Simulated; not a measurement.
Consider this model of amorphous C$_{64}$. The frame is taken from the quench, at a set temperature of 300 K (mean kinetic temperature of the stretch 503 K), run with the CHGNet potential and a short-range wall. The volume is set by the preparation, not predicted. It is a model cell: composition and starting density were chosen by hand, and all elements were melted together. Levels lie close to the Fermi energy in this frame, and no moments were tried. The stretch lasted under a few ps.

```xyz
64
Lattice="8.3757 0.0000 0.0000 0.0000 8.3757 0.0000 0.0000 0.0000 8.3757" Properties=species:S:1:pos:R:3 pbc="T T T"
C      7.1054     6.7282     7.0179
C      7.9877     2.0236     6.8045
C      6.8298     8.1745     7.4859
C      2.9167     4.9267     0.5260
C      6.0539     4.0919     2.0264
C      7.3212     4.4170     1.5808
C      2.1192     8.0485     3.5370
C      1.5971     2.6546     7.7007
C      5.4638     5.5347     0.1403
C      0.0567     6.5151     6.4595
C      7.3822     0.8369     6.5647
C      2.7429     3.2138     4.1763
C      6.9453     0.3401     5.2887
C      6.8671     8.2602     0.5317
C      7.1548     7.6242     3.2220
C      5.4175     0.1517     7.0083
C      3.6020     3.0335     2.0551
C      7.9091     0.3699     1.2169
C      7.7500     5.2278     0.5516
C      7.4731     7.6764     4.5797
C      3.2470     5.5328     7.6698
C      2.7711     3.0435     5.6021
C      5.7803     8.2283     1.4428
C      3.4368     8.1995     2.8530
C      8.2238     8.3285     2.4955
C      4.7469     7.1741     6.8535
C      0.3450     7.0390     5.1725
C      7.5797     3.3579     3.5412
C      2.7353     2.1815     8.2954
C      4.0114     7.1496     5.6395
C      3.8030     1.8955     7.4413
C      0.4399     1.3794     0.8161
C      5.8990     7.9748     2.7695
C      3.9976     2.4548     6.1106
C      5.1313     2.7508     4.0255
C      4.6631     7.8020     3.4370
C      0.3128     3.1116     4.4175
C      6.1890     3.3419     3.2993
C      4.4735     6.1790     7.7506
C      0.7047     5.2998     0.1886
C      4.6053     0.4137     0.8672
C      0.4125     2.1601     8.0483
C      0.9832     5.8318     7.2489
C      0.3825     2.6936     5.7837
C      5.4754     0.6102     5.5305
C      2.2773     5.9649     6.8058
C      5.1113     4.6606     1.1832
C      1.6943     7.2732     4.6667
C      1.4359     1.4063     1.7783
C      6.7811     5.8286     8.1257
C      2.7504     1.8340     1.3725
C      4.6665     8.0174     4.7773
C      1.6811     4.6897     1.0884
C      8.2323     3.9653     2.4718
C      1.2044     4.0867     2.2959
C      2.6868     6.7660     5.6571
C      3.4957     0.5700     1.7120
C      5.0175     2.1006     5.3201
C      1.5907     3.0225     6.3512
C      3.8975     3.0072     3.3824
C      3.8059     4.1823     1.3113
C      1.5049     3.5888     3.6858
C      4.6550     0.9104     7.8585
C      1.1825     0.3652     2.7816
```

All values below come from PBE-D3(BJ), scalar-relativistic without spin-orbit coupling (plane waves to 420 eV, PAW). Sampling: one k-point at (1/4, 1/4, 1/4); Fermi-Dirac width 0.05 eV; no spin polarisation. One k-point is coarse where levels lie close to the Fermi energy, as here: forces can move by some tenths of an eV/Å on a denser mesh.

What static pressure (without the ions' kinetic part) does the frame have on this sampling and cutoff?

15.85 GPa

What forces act on the atoms?


| atom | Fx | Fy | Fz |
|---|---|---|---|
| C1 | 0.82 | -0.28 | 1.80 |
| C2 | 0.21 | -0.78 | 0.78 |
| C3 | -1.00 | 1.55 | -1.72 |
| C4 | -0.12 | -3.60 | 0.86 |
| C5 | 0.90 | 0.61 | -0.65 |
| C6 | -0.04 | 0.72 | -0.01 |
| C7 | 0.08 | 0.71 | -0.28 |
| C8 | 2.39 | 1.32 | -0.56 |
| C9 | 0.49 | 1.50 | 0.38 |
| C10 | -1.64 | 0.01 | -0.57 |
| C11 | 2.30 | -0.99 | 0.70 |
| C12 | -0.05 | 0.04 | 1.91 |
| C13 | -0.40 | 0.09 | 0.20 |
| C14 | -0.28 | 0.60 | 1.67 |
| C15 | 2.76 | 1.85 | -0.91 |
| C16 | 0.58 | -3.38 | -2.12 |
| C17 | -1.72 | 0.43 | -2.99 |
| C18 | 1.37 | 1.04 | -0.75 |
| C19 | -0.97 | -0.35 | -1.71 |
| C20 | 1.97 | 0.66 | 2.47 |
| C21 | -0.06 | 0.67 | 2.11 |
| C22 | 2.04 | 0.37 | -1.10 |
| C23 | -1.31 | -0.28 | -4.71 |
| C24 | -1.60 | -0.92 | 1.99 |
| C25 | -1.91 | -2.46 | 1.73 |
| C26 | -0.48 | 0.23 | -1.31 |
| C27 | 0.35 | 1.68 | -0.98 |
| C28 | 1.37 | -0.64 | 1.02 |
| C29 | 1.52 | 0.36 | 0.02 |
| C30 | -0.40 | 1.56 | 1.52 |
| C31 | 0.52 | -0.09 | 0.00 |
| C32 | -0.93 | -0.44 | 0.22 |
| C33 | -1.57 | -1.69 | -0.14 |
| C34 | -4.10 | 0.41 | 1.83 |
| C35 | 0.01 | 0.51 | -0.67 |
| C36 | 0.91 | 1.41 | -1.63 |
| C37 | -0.75 | 0.11 | 0.60 |
| C38 | 0.57 | -1.03 | -0.01 |
| C39 | 0.90 | -1.59 | -0.23 |
| C40 | -0.01 | -0.37 | 0.34 |
| C41 | 0.43 | -0.15 | -0.48 |
| C42 | -3.45 | -1.35 | 0.62 |
| C43 | -0.31 | -0.13 | 0.84 |
| C44 | -0.48 | 1.82 | -2.48 |
| C45 | 1.77 | 1.64 | -1.46 |
| C46 | 0.60 | 1.22 | -1.91 |
| C47 | 0.22 | -0.90 | 1.53 |
| C48 | 0.52 | -1.61 | 2.32 |
| C49 | -0.32 | -1.27 | 0.84 |
| C50 | -0.73 | -0.12 | -0.31 |
| C51 | 0.41 | -0.42 | 0.44 |
| C52 | -0.84 | -0.50 | 1.80 |
| C53 | -3.18 | 2.38 | -2.00 |
| C54 | -1.03 | 0.28 | -2.01 |
| C55 | 0.21 | -0.25 | 2.74 |
| C56 | -2.34 | -1.54 | -1.00 |
| C57 | 1.85 | 1.64 | -2.41 |
| C58 | 1.70 | -1.45 | -1.52 |
| C59 | 2.20 | -0.32 | -0.41 |
| C60 | -0.39 | -0.26 | 3.34 |
| C61 | 2.03 | 1.02 | -0.90 |
| C62 | 0.83 | -1.06 | -0.69 |
| C63 | -1.40 | 0.81 | 4.69 |
| C64 | -1.03 | 0.97 | -0.74 |
(forces in eV/Å)
